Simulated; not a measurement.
Take BAs in the zinc blende structure (space group F-43m, No. 216; a = 4.7679 Å) as the base.

Modification: cell and atoms relaxed at a pressure of 0.9 GPa.

Levels (PAW): PBEsol (420 eV, no spin-orbit coupling); PBEsol+SOC (420 eV, with spin-orbit coupling).

The geometry is relaxed with PBEsol.

| Quantity | Value |
|---|---|
| PBEsol gap character | indirect, Γ → Γ–X (82 % along) |
| PBEsol smallest direct gap | 3.26 eV |
| PBEsol lowest conduction level above the VBM at special points | X 1.31 eV; U 1.94 eV; K 1.94 eV; L 2.72 eV |

### Question
How does going to PBEsol+SOC change the gap character, smallest direct gap, lowest conduction level above the VBM at special points and hole mass?

### Answer
The gap character remains indirect, Γ → Γ–X (82 % along); the smallest direct gap falls by 0.21 eV (3.26 eV → 3.05 eV); the lowest conduction level above the VBM at special points becomes X 1.24 eV; U 1.87 eV; K 1.87 eV; L 2.65 eV (PBEsol: X 1.31 eV; U 1.94 eV; K 1.94 eV; L 2.72 eV); the hole mass (degenerate bands, along [100]) comes out as 0.23 mₑ (at Γ). The threefold valence maximum splits by Δso ≈ 0.21 eV.

Single points use the geometry relaxed with PBEsol. Differences between runs with and without spin-orbit coupling are approximate. Load acts through the strain it causes; cell and atoms are relaxed under it. Effective masses come from finite differences of ±0.01 Å⁻¹. No phonon test of stability was made.
